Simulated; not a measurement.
Hypothetical zinc-blende CdTe under load (space group F-43m; real CdTe turns into denser phases well below this pressure), the program with r2SCAN with spin-orbit coupling, rigid bands. Condition of this run: hydrostatic pressure 10 GPa (the target of the relaxation). Band gap 1.45 eV, N_c = 9.50e17 cm⁻³ and N_v = 1.40e19 cm⁻³ at 300 K, conductivity masses of 0.118 mₑ (electrons) and 0.429 mₑ (holes). Take k_BT = 0.02585 eV.

Q: What thermal injection velocity √(2k_BT/πm) limits a ballistic channel?

A: 1.57e7 cm/s for electrons and 8.21e6 cm/s for holes, a ratio of √(m_h/m_e) = 1.91, for dilute carriers.

Q: Find the intrinsic carrier density and the intrinsic Fermi level.

A: n_i = √(N_c N_v) exp(−E_g/2k_BT) = 2.4e6 cm⁻³. The level lies (k_BT/2) ln(N_v/N_c) = 35 meV from mid-gap (positive towards the conduction band). Each 0.1 eV added to the gap lowers n_i by a factor of 6.9.

Q: A film of it is 8 nm thick. Estimate the confinement energies in an infinite well.

A: ħ²π²/(2m t²) = 0.376 eV·nm²/(m/mₑ × t²) gives 49.8 meV for electrons and 13.7 meV for holes, so the gap would widen to about 1.51 eV. Finite barriers and nonparabolic bands lower this, and with several valleys or bands the heaviest mass along the normal sets the lowest level, not this average.

Rigid bands with the computed gap; masses take one relaxation time for all states.
